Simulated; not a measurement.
Functionals compared on a F vacancy (surface) in a 2x2 cell of the 1x1 (111) surface of fluorite (cut with top plane F), in the program (plane waves, PAW). The structure was relaxed with PBE; the other rows are single points on it, each with its references at the same level. Cutoff 420 eV (500 eV for r2SCAN). The points keep PBE's geometry, so the relaxation of a polaron and the settling of charge on one site are left out. All three runs of the slab with the vacancy used the mesh 3x3x1. Formation energies count the removed F as half an F2 molecule.

Model: 35-atom slab, 8.0 Å thick at the start (thin: gaps and levels are the slab's own), 3x3x1 mesh, Fermi-Dirac 0.01 eV, dipole correction, 8 atoms held, the rest relaxed; symmetry of the start imposed; spin-polarised from one start with parallel moments (other orders not tried), ending with about 1.0 μB a cell; orders that need a larger cell were not tried, no spin-orbit, no U. These notes are the PBE run's. r2SCAN: The program's check for a lower electronic state was not made. HSE06: The program's check for a lower electronic state was not made.

```
functional  formation energy (eV)  gap of the slab on its k-mesh (eV)  highest filled level below the top vacuum level (eV)  magnetic moment of the cell (μB)
----------  ---------------------  ----------------------------------  ----------------------------------------------------  --------------------------------
PBE                          6.31                                0.51                                                  2.99                              1.00
r2SCAN                        ___                                 ___                                                   ___                              1.00
HSE06                        6.50                                1.20                                                  3.30                              1.00
```

### Question
Some entries are withheld; supply them.

### Answer

- r2SCAN, formation energy (eV): 6.59
- r2SCAN, gap of the slab on its k-mesh (eV): 0.93
- r2SCAN, highest filled level below the top vacuum level (eV): 3.12

The program is a code for electronic structure.
